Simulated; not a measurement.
## Zr3N4: pressure series

Base system: Zr3N4 (space group I-43d, No. 220; a = 6.783 Å).

Cell and atoms are relaxed at each pressure.

The values are results of PBE, PAW, 420 eV (no spin-orbit coupling), not measurements.

Notes on the quantities. electron mass: degenerate bands, along [100].

```json
[
 {"variant": "base", "lattice parameter a": "6.783 Å", "electron mass": "0.34, 0.44 mₑ (at Γ)"},
 {"variant": "pressure −2 GPa", "lattice parameter a": "6.808 Å", "electron mass": "0.35, 0.45 mₑ (at Γ)"},
 {"variant": "pressure −1 GPa", "lattice parameter a": "6.795 Å", "electron mass": "0.35, 0.45 mₑ (at Γ)"},
 {"variant": "pressure 0.3 GPa", "lattice parameter a": "6.780 Å", "electron mass": "0.34, 0.44 mₑ (at Γ)"},
 {"variant": "pressure 0.7 GPa", "lattice parameter a": "6.775 Å", "electron mass": "0.34, 0.44 mₑ (at Γ)"},
 {"variant": "pressure 1.5 GPa", "lattice parameter a": "6.766 Å", "electron mass": "0.34, 0.44 mₑ (at Γ)"},
 {"variant": "pressure 3 GPa", "lattice parameter a": "6.750 Å", "electron mass": "0.33, 0.44 mₑ (at Γ)"},
 {"variant": "pressure 5 GPa", "lattice parameter a": "6.730 Å", "electron mass": "0.32, 0.44 mₑ (at Γ)"},
 {"variant": "pressure 7.5 GPa", "lattice parameter a": "6.707 Å", "electron mass": "0.31, 0.44 mₑ (at Γ)"},
 {"variant": "pressure 10 GPa", "lattice parameter a": "6.686 Å", "electron mass": "0.30, 0.43 mₑ (at Γ)"}
]
```

The levels and masses belong to the bands next to the band gap. Load acts through the strain it causes; cell and atoms are relaxed under it. Masses are band curvatures over ±0.01 Å⁻¹ around the edge. No phonon test of stability was made. Competing high-pressure phases were not computed.
